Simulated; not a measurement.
Converging the k-point mesh at a smearing width of 0.3 eV: Sc (P-3m1, 2 atoms in the cell)

```xyz
2
Lattice="1.6600 -2.8751 0.0000 1.6600 2.8751 0.0000 0.0000 0.0000 5.2858" Properties=species:S:1:pos:R:3 pbc="T T T"
Sc     1.6600     0.9584     1.3715
Sc     1.6600    -0.9584     3.9644
```

Computed with PBE (plane waves, PAW).

Base settings: basis.ecutwfc = 420 eV; kpoints.mp_grid.grid = 11 11 6; hamiltonian.xc = pbe; hamiltonian.pseudopotentials = {kind: paw} (the program's default PAW files); scf.occupations.method = fermi_dirac; scf.occupations.width = 0.1 eV.

In this ladder: scf.occupations.width = 0.3 eV.

Only quantities that move along the ladder and can be compared are tabulated.

The count of work is k-points × plane waves × bands × iterations; it is no time. 

The starting cell has typed, rounded lattice constants, without a prior relaxation at this level. Its lattice was rescaled by up to half a per cent. One atom was moved a little off its site on purpose.

| kpoints.mp_grid.grid | free energy less the last step's (meV/atom) | count of work / last |
|---|---|---|
| 4 4 2 | 1.79 | 0.0067 |
| 5 5 3 | 0.50 | 0.010 |
| 6 6 3 | 0.11 | 0.017 |
| 7 7 4 | -0.26 | 0.027 |
| 9 9 5 | -0.01 | 0.049 |
| 10 10 6 | 0.00 | 0.060 |
| 12 12 7 | 0.00 | 0.11 |
| 15 15 8 | 0.00 | 0.19 |
| 22 22 12 | 0.00 | 0.47 |
| 27 27 15 | 0.00 | 1.0 |

Coarsest kpoints.mp_grid.grid that holds the free energy within 1 meV/atom of the last step, with all finer ones: 5 5 3, at 0.010 of the last step's count of work; the step before is off by 1.8 meV/atom.

Keys are those of the program.
